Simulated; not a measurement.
Time series of an NVE run of BN (wurtzite; a metastable form), cell B64N64, started from the crystal [in the run: it stayed crystalline; density 3.47 g/cm³]. Calculation: r2SCAN (plane waves, PAW). Free energies are counted from the first row's. On the run's last frame a denser k-mesh moved the forces by 0.033 eV/Å rms, the static pressure by -0.17 GPa and the free energy by -6 meV/atom, which is about how far such values are converged.

| t (fs) | F − F0 (eV) | E_kin (eV) | P (GPa) | gap at the supercell's Γ (eV) |
|---|---|---|---|---|
| 0.0 | 0.000 | 4.198 | 0.00 | 5.79 |
| 84.0 | -0.204 | 4.400 | 0.01 | 5.98 |
| 168.0 | -0.263 | 4.458 | 0.07 | 5.87 |
| 252.0 | -0.666 | 4.859 | -0.11 | 5.96 |
| 336.0 | -0.609 | 4.801 | -0.13 | 5.90 |
| 420.0 | -0.909 | 5.101 | -0.02 | 5.96 |
| 504.0 | -0.510 | 4.704 | -0.04 | 5.90 |
| 588.0 | -0.884 | 5.076 | -0.13 | 5.92 |
| 672.0 | -0.146 | 4.342 | -0.01 | 5.92 |
| 756.0 | -0.562 | 4.757 | 0.00 | 5.86 |
| 840.0 | -0.479 | 4.673 | -0.01 | 6.00 |
| 924.0 | 0.145 | 4.054 | 0.13 | 5.78 |
| 1008.0 | -0.584 | 4.777 | -0.03 | 6.03 |
| 1092.0 | -0.759 | 4.952 | 0.04 | 5.87 |
| 1176.0 | -0.720 | 4.913 | 0.15 | 5.94 |
| 1260.0 | -0.658 | 4.851 | -0.02 | 5.85 |
| 1344.0 | -0.647 | 4.839 | -0.05 | 5.90 |
| 1428.0 | -0.671 | 4.864 | -0.04 | 5.92 |
| 1512.0 | -0.573 | 4.766 | -0.04 | 5.93 |
| 1596.0 | -0.455 | 4.647 | -0.08 | 5.87 |
| 1680.0 | -0.472 | 4.665 | -0.04 | 5.87 |
| 1764.0 | -0.368 | 4.562 | 0.19 | 5.99 |
| 1848.0 | -0.837 | 5.029 | -0.12 | 5.87 |
| 1932.0 | -0.612 | 4.804 | 0.01 | 5.98 |
| 2016.0 | -0.348 | 4.543 | 0.01 | 5.83 |
| 2100.0 | -1.048 | 5.237 | -0.07 | 5.93 |
| 2184.0 | -0.551 | 4.741 | -0.08 | 5.91 |
| 2268.0 | -0.273 | 4.467 | 0.07 | 5.87 |
| 2352.0 | -0.491 | 4.684 | -0.01 | 5.96 |
| 2436.0 | -0.688 | 4.882 | -0.14 | 5.89 |
| 2520.0 | -0.613 | 4.806 | 0.11 | 5.90 |
| 2604.0 | -0.542 | 4.733 | -0.09 | 5.92 |
| 2688.0 | -0.793 | 4.982 | -0.08 | 5.98 |
| 2772.0 | -1.036 | 5.224 | -0.07 | 5.87 |
| 2856.0 | -0.432 | 4.624 | 0.14 | 5.98 |
| 2940.0 | -0.098 | 4.293 | -0.03 | 5.81 |
| 3024.0 | -0.301 | 4.494 | 0.05 | 6.00 |
| 3108.0 | -0.686 | 4.875 | -0.02 | 5.92 |
| 3192.0 | -0.791 | 4.979 | -0.15 | 5.89 |
| 3276.0 | -0.743 | 4.932 | -0.04 | 5.89 |
| 3360.0 | -1.023 | 5.212 | -0.11 | 5.88 |
| 3444.0 | -0.990 | 5.180 | -0.02 | 5.96 |
| 3528.0 | -0.625 | 4.816 | 0.00 | 5.88 |
| 3612.0 | -0.736 | 4.924 | -0.06 | 5.90 |
| 3696.0 | -0.100 | 4.294 | 0.09 | 5.88 |
| 3780.0 | -0.426 | 4.617 | 0.09 | 5.99 |
| 3864.0 | -0.159 | 4.351 | -0.05 | 5.84 |
| 3948.0 | -0.676 | 4.866 | -0.12 | 5.95 |
| 4032.0 | -0.933 | 5.121 | -0.15 | 5.87 |
| 4116.0 | -0.900 | 5.089 | -0.05 | 5.92 |
| 4200.0 | -0.783 | 4.971 | 0.02 | 5.98 |

### Question
Estimate the mean temperature and pressure of the run and judge its energy conservation.

### Answer
With 3N − 3 = 381 degrees of freedom, T = 2⟨E_kin⟩/((3N − 3)k_B) = 293 K over all steps; mean pressure 0.00 ± 0.01 GPa; F + E_kin drifts by -0.01 meV/atom per ps, negligible against the kinetic energy of 38 meV/atom. The gap at the supercell's Γ point averages 5.91 eV.
